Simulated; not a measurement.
**Rutile ZnF₂: surface energy of the (100) face (lowest termination tried) by level of theory**

No measured value is used here.

| level (code) | value (J/m²) |
|---|---|
| PBE | 0.40 |
| PBEsol | 0.50 |
| r²SCAN | 0.65 |

Computed faces are unreconstructed. Each level is taken at its own relaxed cell. The program's density-functional and Hartree–Fock values are scalar-relativistic unless marked +SOC, with PAW data made under PBE.

The program is a code for electronic structure.
